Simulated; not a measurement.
Output of an unnamed-code run (abridged):

```
WARN basis.ecutwfc = 420 eV, the default
WARN dft: RAYON_NUM_THREADS=1 ignored (pool sized by the plan → 1); use --threads N
Pseudopotentials: kind: paw
Pseudopotential: Y, paw, valence charge 11
Pseudopotential: Ti, paw, valence charge 12
Pseudopotential: Ga, paw, valence charge 13
Crystal: 7 atoms, lattice volume = 126.192 Å³
Basis set: ecut = 420 eV, 2493 PW (Γ), exchange–correlation on 80×80×80 points (8 copies of the dense FFT grid, shifted against one another)
Bands: 53, of which v1, the nominal top of the filled ones, is band 44 counted from 1 (43 counted from 0)
Symmetry: 16 space group operations
Space group: I4/mmm (ITA 139), of the structure as read, at distance tolerance 5.0e-5 Å
k-points: 18 of 125
PAW frozen core: Y, regenerated for the run's functional, and the local potential with it
PAW frozen core: Ti, regenerated for the run's functional, and the local potential with it
PAW frozen core: Ga, regenerated for the run's functional, and the local potential with it
Initial density: superposition of atomic densities (chi_scale 0.1, normalization cell, long waves kept (reshape's long-wave potential 0.00 eV rms))
Initial wavefunctions: pseudopotential atomic-orbital guess
Eigensolver: davidson
Functional: x = pbesol(κ = 0.804, μ = 0.12345679012345678), c = pbesol(β = 0.046)
SCF iter   1: F=—  HF=-23721.621423 eV  |F-HF|=—  |Δ(HF+E_count)|=         —  Δρ=4.95e-2  dr2=7.58e0  ethr=3.10e-3  ⟨swp⟩=6.0  Hψ=3089  notcnv=0
all-band conjugate gradients solve this SCF's bands
preconditioner: auto → Kerker (q_TF=auto, 2.564 Å⁻¹)
SCF iter   2: F=—  HF=-23720.293668 eV  |F-HF|=—  |Δ(HF+E_count)|=    1.33e0  Δρ=2.84e-2  dr2=1.96e0  ethr=3.10e-3  ⟨swp⟩=2.2  Hψ=1807  notcnv=0  defer=32
SCF iter   3: F=—  HF=-23719.964470 eV  |F-HF|=—  |Δ(HF+E_count)|=   3.29e-1  Δρ=1.29e-2  dr2=4.94e-1  ethr=2.25e-3  ⟨swp⟩=2.1  Hψ=1630  notcnv=0  defer=32
SCF iter   4: F=—  HF=-23719.833919 eV  |F-HF|=—  |Δ(HF+E_count)|=   1.31e-1  Δρ=4.40e-3  dr2=2.52e-2  ethr=5.67e-4  ⟨swp⟩=2.1  Hψ=1733  notcnv=0  defer=30
SCF iter   5: F=—  HF=-23719.830247 eV  |F-HF|=—  |Δ(HF+E_count)|=   3.67e-3  Δρ=9.60e-4  dr2=1.46e-3  ethr=2.90e-5  ⟨swp⟩=2.1  Hψ=1199  notcnv=0  defer=30
SCF iter   6: F=—  HF=-23719.829841 eV  |F-HF|=—  |Δ(HF+E_count)|=   4.06e-4  Δρ=3.03e-4  dr2=8.71e-5  ethr=1.68e-6  ⟨swp⟩=2.8  Hψ=1645  notcnv=0  defer=30
SCF iter   7: F=—  HF=-23719.829849 eV  |F-HF|=—  |Δ(HF+E_count)|=   8.13e-6  Δρ=8.74e-5  dr2=1.36e-5  ethr=1.00e-7  ⟨swp⟩=2.0  Hψ=1473  notcnv=0  defer=30
SCF iter   8: F=—  HF=-23719.829845 eV  |F-HF|=—  |Δ(HF+E_count)|=   4.14e-6  Δρ=1.64e-5  dr2=2.25e-7  ethr=1.56e-8  ⟨swp⟩=2.0  Hψ=1128  notcnv=0  defer=30
SCF iter   9: F=-23719.829845 eV  HF=-23719.829845 eV  |F-HF|=1.41e-8  |Δ(HF+E_count)|=   8.52e-8  Δρ=4.67e-6  dr2=3.11e-8  ethr=1.15e-10  ⟨swp⟩=10.7  Hψ=4160  notcnv=0
SCF 1 converged in 9 iterations: F = -23719.829845 eV  dr2 = 3.11e-8
SCF converged after 9 iterations
Free energy (F): -23719.829845 eV
Harris-Foulkes:  -23719.829845 eV  (|F-HF|=1.41e-8)
Internal energy: -23719.776258 eV  (E = F + TS)
E sigma→0 (E₀):  -23719.803052 eV
Entropy (-TS):   -0.053587 eV (-7.655 meV/atom)
Fermi energy:    11.850659 eV
--- Per-component energies (eV) ---
  E_band       = -458.994913
  E_kinetic    = 1326.827333
  E_local      = -7336.099827  (includes V_loc(G=0)·N_el)
  E_nonlocal   = -221.553021
  E_hartree    = 4247.209642
  E_xc         = -662.784196
  E_vxc        = -723.831807  (∫ρ·V_xc dr)
  E_paw        = -12597.451698  (= ΣΔE_a)
  E_vpaw       = -1998.748369  (= ΣTr[D̂ρ^β])
  E_aug_tail   = -0.000928  (compensation charges beyond the density's cutoff)
  E_ewald      = -8479.803022
  E_core_change = 3.879459  (= ΣΔE_core)
  E_smearing   = -0.053587  (= −TS)
  E_closure    = -0.000000  (closes the sum)
  Σ components = -23719.829845   (vs F -23719.829845, Δ=0.00e0)
--- Forces (eV/Å), atoms counted from 1 ---
  atom   1  Y     -0.00000000    -0.00000000     0.00000000
  atom   2  Ti     0.00000000    -0.00000000     0.00000000
  atom   3  Ti     0.00000000    -0.00000000     0.00000000
  atom   4  Ga     0.03497267    -0.03497267     0.00000000
  atom   5  Ga    -0.03497267     0.03497267     0.00000000
  atom   6  Ga     0.03497267     0.03497267     0.00000000
  atom   7  Ga    -0.03497267    -0.03497267     0.00000000
  max |Σ_I F_I| component: 2.78e-17 eV/Å
--- Stress (GPa, compression-positive) ---
       -4.893343       0.000000      -0.000000
        0.000000      -4.893343       0.000000
        0.000000       0.000000      -4.632044
  P = ⅓ Tr σ = -4.8062 GPa (-48.062 kbar)
  The stress holds the Pulay correction. Without it, at fixed plane waves, as pw.x and ABINIT print it: P = -4.8371 GPa
--- Band table (eV; the first three rows and the last of 18) ---
  k-point 0: bands = ["-44.6497", "-44.5693", "-30.3306", "-21.1984", "-21.0791", "-21.0791", "-21.0061", "-21.0061", "-20.5960", "-10.4677", "-10.3815", "-10.3815", "-2.7748", "-2.7408", "-2.7209", "-2.7132", "-2.6735", "-2.6735", "-2.6613", [...]
  k-point 1: bands = ["-44.6497", "-44.5693", "-30.3306", "-21.1987", "-21.0802", "-21.0790", "-21.0062", "-21.0059", "-20.5960", "-10.4677", "-10.3850", "-10.3815", "-2.7669", "-2.7364", "-2.7153", "-2.7017", "-2.6837", "-2.6718", "-2.6628", [...]
  k-point 2: bands = ["-44.6496", "-44.5693", "-30.3305", "-21.1992", "-21.0820", "-21.0788", "-21.0062", "-21.0056", "-20.5961", "-10.4676", "-10.3907", "-10.3817", "-2.7545", "-2.7301", "-2.7201", "-2.6901", "-2.6780", "-2.6677", "-2.6638", [...]
  k-point 17: bands = ["-44.6496", "-44.5693", "-30.3304", "-21.1999", "-21.0820", "-21.0820", "-21.0057", "-21.0057", "-20.5962", "-10.4683", "-10.3893", "-10.3888", "-2.7608", "-2.7316", "-2.7244", "-2.7197", "-2.6717", "-2.6672", "-2.6633", [...]
```

The structure:

```
CELL_PARAMETERS angstrom
     -3.39292     3.39292     2.74046
      3.39292    -3.39292     2.74046
      3.39292     3.39292    -2.74046
ATOMIC_POSITIONS crystal
  Y  0.00000 0.00000 0.00000
  Ti 0.75000 0.25000 0.50000
  Ti 0.25000 0.75000 0.50000
  Ga 0.30349 0.69651 0.00000
  Ga 0.69651 0.30349 0.00000
  Ga 0.69651 0.69651 0.39302
  Ga 0.30349 0.30349 0.60698
```

### Question
What input produced this log?

### Answer
Other spellings and defaults could give the same log, and not every line can be read from it. The input that was run (DFT, PBEsol, plane waves, PAW files made with PBE):

Unnamed-code input:
```yaml
# Y(TiGa2)2
crystal:
  lattice:
    - [-3.39292400, 3.39292400, 2.74045600]
    - [3.39292400, -3.39292400, 2.74045600]
    - [3.39292400, 3.39292400, -2.74045600]
  atoms:
    - { symbol: Y, position: [0.00000000, 0.00000000, 0.00000000] }
    - { symbol: Ti, position: [0.75000000, 0.25000000, 0.50000000] }
    - { symbol: Ti, position: [0.25000000, 0.75000000, 0.50000000] }
    - { symbol: Ga, position: [0.30349000, 0.69651000, 0.00000000] }
    - { symbol: Ga, position: [0.69651000, 0.30349000, 0.00000000] }
    - { symbol: Ga, position: [0.69651000, 0.69651000, 0.39302000] }
    - { symbol: Ga, position: [0.30349000, 0.30349000, 0.60698000] }
kpoints:
  mp_grid:
    grid: [5, 5, 5]
hamiltonian:
  xc: pbesol
  pseudopotentials:
    paw: { folder: ./paw }
    kind: paw
scf:
  occupations:
    method: gaussian
    width: 0.136
output:
  forces: true
  eigenvalues: true
  stress: true
```

The starting cell comes from a database of computed structures (which also holds hypothetical and non-ambient phases and stackings), without a prior relaxation at this level. Its lattice was rescaled by a random factor within 2.5 % of one. Spin polarisation is off. With a pressure of about -5 GPa the cell is away from its equilibrium volume at this level. The unnamed code's pressure includes its estimate of the finite-basis (Pulay) stress.

The unnamed code is a quantum-chemistry and plane-wave program.
